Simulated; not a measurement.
The band gap in a series of structures.

Cell A: TaNO (P2₁/c), 12 atoms in the cell, k-point mesh 8×8×8 on the run's own vectors.
```xyz
12
Lattice="4.9712 0.0000 -0.0038 0.0000 5.0349 0.0000 -0.8652 0.0000 5.1138" Properties=species:S:1:pos:R:3 pbc="T T T"
Ta     0.8373     2.2895     3.6609
Ta     3.2688     2.7454     1.4492
Ta     2.8362     4.8070     4.0061
Ta     1.2698     0.2280     1.1040
N      1.3620     3.7461     5.0040
N      2.7441     1.2889     0.1061
N      2.3115     1.2286     2.6630
N      1.7945     3.8064     2.4470
O      0.0089     1.6406     1.7735
O      4.0971     3.3943     3.3365
O      4.5297     4.1581     0.7796
O     -0.4237     0.8768     4.3304
```

Cell B: TaNO (Pca2₁), 12 atoms in the cell; this is a structure built by hand that this text hasn't matched to a measured one, k-point mesh 8×8×8 on the run's own vectors.
```
TaNO
1.0
    0.00000     4.87405     0.00000
    0.00000     0.00000     4.99714
    5.12310     0.00000     0.00000
Ta O N
4 4 4
Direct
  0.28413   0.23959   0.02832
  0.71587   0.73959   0.97168
  0.71587   0.23959   0.52832
  0.28413   0.73959   0.47168
  0.06629   0.12270   0.37213
  0.93371   0.62270   0.62787
  0.93371   0.12270   0.87213
  0.06629   0.62270   0.12787
  0.54003   0.99372   0.23282
  0.45997   0.49372   0.76718
  0.45997   0.99372   0.73282
  0.54003   0.49372   0.26718
```

Cell C: TaNO (Imma), 6 atoms in the cell; this is a structure built by hand that this text hasn't matched to a measured one, k-point mesh 10×10×10 on the run's own vectors.
```xyz
6
Lattice="0.0000 -3.8117 0.0000 4.0549 0.0000 0.0000 -2.0274 1.9058 5.0165" Properties=species:S:1:pos:R:3 pbc="T T T"
Ta     2.0274    -2.8588     1.3988
Ta     0.0000     0.9529     3.6177
N      2.0274     0.9529     3.3651
O      2.0274    -0.9529     0.8202
N      0.0000    -2.8588     1.6514
O      0.0000    -0.9529     4.1963
```

Plane-wave PAW calculations with the program, its default PAW set, cutoff 420 eV, 500 eV for r2SCAN. The structures are at rest with r2SCAN; other levels are single points on them. HSE06 runs on coarser k-point meshes, which give the r2SCAN gaps of the finer ones within 0.03 eV. Neutral cells; Fermi-Dirac smearing of at most 0.05 eV in the solids, energies taken to zero width. The lattices are those relaxed with r2SCAN, so at other levels the solids can be strained, which adds to the spread. No structure search was made; lower ones may exist. Spin-orbit coupling is left out. A dispersion term ran beside these levels; it doesn't touch the electrons. Gaps are highest filled to lowest empty Kohn-Sham level on the run's k-point mesh, states of defects and surfaces included; edges off the mesh make the true gap smaller, and under 0.08 eV counts as none; a gap is called direct where the least direct separation is within 0.02 eV of it.

Predict the band gap (eV) of each cell with r2SCAN.


```
system           r2SCAN
------  ---------------
A       2.35 (indirect)
B         2.17 (direct)
C         1.26 (direct)
```

With r2SCAN the value is lowest for C and highest for A.

And at the other levels?


```tsv
cell	HSE06
A	3.15
B	2.91
C	1.95
```

With HSE06 the value is lowest for C and highest for A.
